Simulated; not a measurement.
Functionals compared on N on the 1x1 (0001) surface of hcp Ti, one in a 2x2 cell, started at the site 'hollow Ti-Ti-Ti', in the program (plane waves, PAW). The structure was relaxed with PBE; the other rows are single points on it, each with its references at the same level. Cutoff 420 eV (500 eV for r2SCAN).

Set-up: 17 atoms, 6.8 Å thick at the start under the adsorbate (thin: gaps and levels are the slab's own); mesh 6x6x1; 0.1 eV smearing; dipole correction on; 8 atoms held, the rest relaxed; start symmetry kept, larger cells not searched; no spin, no spin-orbit, no U, no dispersion correction. At the end it is bonded to 3 Ti. In PBE it is, or lies within 0.03 eV of, the lowest of the starts that converged. These notes are the PBE run's. Adsorption energies are against ½ N2(g). A negative adsorption energy means that the adsorbate is more stable on the surface than in its reference.

```
functional  adsorption energy (eV)  work function of the top face (eV)  change of the work function (eV)          rough cost of the single point
----------  ----------------------  ----------------------------------  --------------------------------  --------------------------------------
PBE                          -2.83                                4.60                              0.21                                       –
RPBE                         -2.60                                4.46                              0.17  about 70 core-seconds (a rough figure)
r2SCAN                  (withheld)                          (withheld)                        (withheld)         around 2.7 core-minutes (rough)
```

Q: What belongs in the gaps?

A: 
- r2SCAN, adsorption energy (eV): -3.27
- r2SCAN, work function of the top face (eV): 4.67
- r2SCAN, change of the work function (eV): 0.15

The program is a quantum-chemistry and plane-wave code.
